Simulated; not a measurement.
Terminations of the (100) surface of germanium, measured from the surface '1 pair of surface atoms bonded, H on every dangling bond'. Atoms come from or go to: Cl: ½ Cl2(g), Ge: germanium, H: ½ H2(g), N: ½ N2(g), P: black phosphorus, Si: silicon. ΔE is the energy of forming the row's surface from that one (negative: more stable at these reservoirs); the vacuum level's shift is aligned on the shared bottom. No zero-point or thermal terms. These are constructed structures in small cells; real faces may alloy, dewet or reconstruct in larger ones, and not all known structures of the face are among them. Slabs of 10 atomic layers, Fermi-Dirac smearing of 0.025 eV. Bottom of the slabs: built like the top, H on every dangling bond, free. Relaxed from the named starts with such symmetry as they have, on meshes of like density; energies extrapolated to zero smearing; spin only where a row says so; no spin-orbit coupling, no U. Brackets mark spin-polarised runs, whose order is one that fits the cell. Where a second, spin-polarised start was run, the lower counts. A dash marks a value that is undefined for that row (no clear gap, or no work function of a gapped slab) or was not read reliably on its mesh.

The numbers are results of PBE (plane waves to 420 eV, PAW), not measurements.

| surface | atoms added per 1x1 | ΔE per 1x1 (eV) | shift of the vacuum level (eV) | work function (eV) |
|---|---|---|---|---|
| 1 pair of surface atoms bonded, H on every dangling bond | none | 0.00 | 0.00 | – |
| 1 pair of surface atoms bonded, no caps | -1 H | ___ | 0.04 | – |
| 1 pair of surface atoms bonded, P on one of 2 atoms under the surface, no caps [spin start, no net moment] | -0.5 Ge, -1 H, +0.5 P | 0.41 | 0.08 | 4.41 |
| 1 pair of surface atoms bonded, Si on one of 2 surface atoms, Cl on every dangling bond | +1 Cl, -0.5 Ge, -1 H, +0.5 Si | -1.53 | 1.26 | – |
| 1 pair of surface atoms bonded, Si on all surface atoms, no caps | -1 Ge, -1 H, +1 Si | 0.82 | 0.26 | – |
| unpaired: 0 pairs of surface atoms bonded, H on every dangling bond (like top atoms buckled by 1.1 Å) | +1 H | 0.16 | -0.03 | – |
| 1 pair of surface atoms bonded, P on one of 2 surface atoms (three bonds, no cap there), H on every dangling bond elsewhere | -0.5 Ge, -0.5 H, +0.5 P | ___ | 0.49 | – |
| 1 pair of surface atoms bonded, H on 1 of 2 dangling bonds, none on a paired Ge at depth 0.0 Å [spin, 0.3 μB a cell] | -0.5 H | 0.34 | 0.08 | 4.59 |
| 1 pair of surface atoms bonded, Cl on every dangling bond | +1 Cl, -1 H | -1.41 | 1.53 | – |
| 1 pair of surface atoms bonded, Si on all atoms bonded under the surface atoms, H on every dangling bond | -1 Ge, +1 Si | 0.08 | -0.02 | – |
| 1 pair of surface atoms bonded, Si on the surface atoms and those under them, no caps | -2 Ge, -1 H, +2 Si | ___ | 0.22 | – |
| 1 pair of surface atoms bonded, NH2 on every dangling bond | +1 H, +1 N | ___ | -0.28 | – |

Fill in the missing entries.


- 1 pair of surface atoms bonded, no caps, ΔE per 1x1 (eV): 0.50
- 1 pair of surface atoms bonded, P on one of 2 surface atoms (three bonds, no cap there), H on every dangling bond elsewhere, ΔE per 1x1 (eV): 0.01
- 1 pair of surface atoms bonded, Si on the surface atoms and those under them, no caps, ΔE per 1x1 (eV): 0.92
- 1 pair of surface atoms bonded, NH2 on every dangling bond, ΔE per 1x1 (eV): -0.69
